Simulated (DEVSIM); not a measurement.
System: Cr/Ta2O5/p-In0.53Ga0.47As capacitor, at 300 K.

Layer 1 from the left is Ta2O5, thickness (nm) 7.20. Layer 2 from the left is In0.53Ga0.47As, thickness (nm) 3400, Na (cm⁻³) 2.8e16.

Metal gate on the left, work function 4.5 eV. Fixed charge at the semiconductor interface 2.6e11 cm⁻² (in units of +e); no interface traps.

Constants are typed, rounded textbook-type inputs, not results; the design itself was drawn at random and stands for no fabricated device. Values at 300 K.

Ta2O5: gap (eV) 4.4, affinity (eV) 3.3, permittivity 24. In0.53Ga0.47As: gap (eV) 0.74, affinity (eV) 4.51, permittivity 13.9, Nc (cm⁻³) 2.1e17, Nv (cm⁻³) 7.7e18.

Simulated with DEVSIM: 1D Poisson equation in equilibrium, Boltzmann statistics, complete ionisation; no quantum confinement or tunnelling. Metal contacts follow the ideal Schottky-Mott rule: no Fermi-level pinning, no interface dipoles.

### Question
What does the simulation give for the minimum of the low-frequency capacitance, the threshold voltage (band bending 2φF)?

### Answer
minimum of the low-frequency capacitance 0.0806 μF/cm²; threshold voltage (band bending 2φF) -0.05 V.
